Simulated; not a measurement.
DFT, PBE, plane waves, the program's default PAW files: Ru(0001) slab of 4 layers, 3x3, atoms displaced (Ru36), unrelaxed, 36 atoms. Basis and mesh were picked for this test and aren't claimed converged.

- cell: 8.12, 8.12, 20.42 Å; 90, 90, 60°
- distance to the nearest atom: 2.57 to 2.67 Å
- task: single point
- k mesh: 4×4×1
- hamiltonian.xc: pbe
- kind of files: paw
- scf.occupations.method: fermi_dirac
- scf.occupations.width: 0.1 eV
- output.forces: true
- memory maximum (--max-ram): 200GiB
- accuracy: medium (default)
- basis.precision: auto (default)
- basis.xc_grid: 2 (default)
- scf.eigensolver.kind: auto (default)
- scf.mixing.algorithm: auto (default)
- scf.mixing.preconditioner: auto (default)
- scf.convergence.dr2_threshold: 1e-07 (default)
- scf.lower_state_search: light (default)
- k-points after symmetry: 10
- bands at the start: 346
- electrons: 576
- plane waves at Γ: 22791
- cutoff (eV): 420
- FFT grid: 60×60×144
- symmetry operations: 1

Machine: one whole node, Intel Xeon 6 (Granite Rapids), 96 cores on 1 socket, 2 hardware threads a core, 3 L3 cache groups, 3 NUMA nodes.

Wall times, medians of two to five repeats, each run alone on the node (launch to exit). Processes are pinned to neighbouring cores unless said otherwise. The build: release build for x86-64 with AVX-512, one process with threads; another build can shift the numbers. Scratch files lie in a memory file system.

Started as
```bash
OMP_NUM_THREADS=32 DFT_TIMINGS=1 dft run --backend cpu --threads 32 --max-ram 200GiB --events-out run.ndjson --runs-dir run.runs --progress --plain run.yaml
```
(32 threads, scf.mixing.preconditioner = auto (default)) it takes 11 s and 9 SCF iterations.

Problem. How long does it take after this change: scf.mixing.preconditioner = kerker?

Solution. About 38 s (2 runs within 1 %): 3.4× as long. The largest move is in band solves (diag): 9.3 s to 34 s. The band solves carry the change: the iterations make 62485 against 210404 applications of H to a band, at 0.15 against 0.16 ms of diag time each. As resolved by the program: preconditioner LDOS against Kerker. SCF iterations go from 9 to 45; applications of H to a band go from 62905 to 210834. Change in the result: energy under 0.001 meV/atom, forces (largest component) 0.037 meV/Å.

Keys are those of the program.
